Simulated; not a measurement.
## A computed series for GaCuSe2: pressure series

Consider GaCuSe2 in the chalcopyrite structure (space group I-42d, No. 122; a = 5.672 Å, c = 11.263 Å).

Cell and atoms are relaxed at each pressure.

Method: PBE, scalar-relativistic without spin-orbit coupling.

```json
[
 {"pressure (GPa)": "0", "volume per atom (Å³/atom)": "22.644"},
 {"pressure (GPa)": "2.1", "volume per atom (Å³/atom)": "?"},
 {"pressure (GPa)": "4.5", "volume per atom (Å³/atom)": "21.237"},
 {"pressure (GPa)": "9", "volume per atom (Å³/atom)": "20.211"},
 {"pressure (GPa)": "15", "volume per atom (Å³/atom)": "19.169"},
 {"pressure (GPa)": "22.5", "volume per atom (Å³/atom)": "18.176"}
]
```

Problem. Fit the third-order Birch–Murnaghan form P(V) = (3B₀/2)[(V₀/V)^(7/3) − (V₀/V)^(5/3)]·[1 + (3/4)(B₀′ − 4)((V₀/V)^(2/3) − 1)] (squares taken in P) to the rows shown and predict the withheld row.

Solution. Least squares on the printed values gives V₀ = 22.643 Å³/atom, B₀ = 60.3 GPa, B₀′ = 4.8; this predicts 21.924 Å³/atom, and the run gives 21.921 Å³/atom, 0.003 lower.

Load acts through the strain it causes; cell and atoms are relaxed under it. Stability against distortions was not tested. Competing high-pressure phases were not computed. The final runs are not spin-polarised.
